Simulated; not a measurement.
A structure of beta tin (1 0 0) on 3C silicon carbide (0 0 1) (film strained to the substrate, faces as cut) off equilibrium:

```
CELL_PARAMETERS angstrom
      6.19426     0.00000    -0.02281
      0.00000     3.09713     0.01124
     -2.41249    -0.16835    25.38176
ATOMIC_POSITIONS crystal
  C  0.52682 0.50518 0.09905
  C  0.02817 0.50219 0.09855
  C  0.60207 0.51027 0.27119
  C  0.10094 0.51030 0.27129
  C  0.31448 0.00628 0.18482
  C  0.81533 0.00680 0.18460
  C  0.67308 0.51600 0.44386
  C  0.17161 0.51585 0.44469
  C  0.38633 0.01353 0.35703
  C  0.88728 0.01328 0.35838
  Si 0.54780 0.00566 0.14312
  Si 0.04818 0.00372 0.14273
  Si 0.75739 0.50292 0.05674
  Si 0.25954 0.49646 0.05595
  Si 0.62160 0.01152 0.31435
  Si 0.11695 0.01160 0.31439
  Si 0.83423 0.50794 0.22810
  Si 0.33393 0.50755 0.22838
  Si 0.63320 0.01716 0.48440
  Si 0.24795 0.01668 0.48539
  Si 0.90414 0.51441 0.40129
  Si 0.40348 0.51469 0.39879
  Sn 0.43477 0.25115 0.71438
  Sn 0.92800 0.09386 0.70537
  Sn 0.85799 0.02401 0.57452
  Sn 0.36576 0.57134 0.59561
  Sn 0.56180 0.31214 0.95542
  Sn 0.05946 0.13325 0.95254
  Sn 0.97815 0.77752 0.82721
  Sn 0.48015 0.63724 0.83379
```

The numbers are results of PBE (plane waves to 420 eV, PAW), not measurements. Scalar-relativistic, without spin–orbit coupling; the runs are not spin-polarised. Its k-point mesh 5×10×1, Fermi–Dirac width 0.05 eV.

Problem. What forces act on the atoms (eV/Å, in the order given), and what is the pressure?

Solution. 
| atom | Fx | Fy | Fz |
|---|---|---|---|
| C1 | -0.111 | -0.061 | 0.707 |
| C2 | -0.061 | -0.020 | 0.520 |
| C3 | 0.061 | -0.022 | 0.017 |
| C4 | -0.062 | -0.016 | 0.005 |
| C5 | 0.063 | -0.003 | 0.589 |
| C6 | 0.021 | -0.021 | 0.510 |
| C7 | -0.399 | 0.003 | -0.491 |
| C8 | 0.194 | -0.009 | -0.519 |
| C9 | -0.009 | -0.014 | -0.500 |
| C10 | -0.007 | -0.012 | -0.263 |
| Si11 | -0.164 | 0.014 | -0.867 |
| Si12 | -0.102 | 0.015 | -0.880 |
| Si13 | 0.047 | -0.005 | -0.497 |
| Si14 | -0.120 | 0.012 | -0.540 |
| Si15 | -0.160 | 0.004 | 0.065 |
| Si16 | 0.123 | 0.002 | 0.046 |
| Si17 | -0.049 | 0.019 | -0.068 |
| Si18 | -0.080 | 0.020 | -0.053 |
| Si19 | 0.129 | -0.012 | -0.624 |
| Si20 | -0.499 | -0.022 | 0.347 |
| Si21 | 0.187 | 0.001 | 0.713 |
| Si22 | -0.012 | -0.012 | 0.799 |
| Sn23 | -0.086 | 0.029 | 0.187 |
| Sn24 | -0.004 | -0.019 | 0.162 |
| Sn25 | 0.558 | -0.025 | 0.765 |
| Sn26 | 0.008 | 0.093 | -0.089 |
| Sn27 | 0.246 | 0.117 | 0.133 |
| Sn28 | 0.264 | 0.034 | 0.299 |
| Sn29 | 0.010 | -0.021 | -0.275 |
| Sn30 | 0.011 | -0.070 | -0.198 |

Pressure: -0.43 GPa.
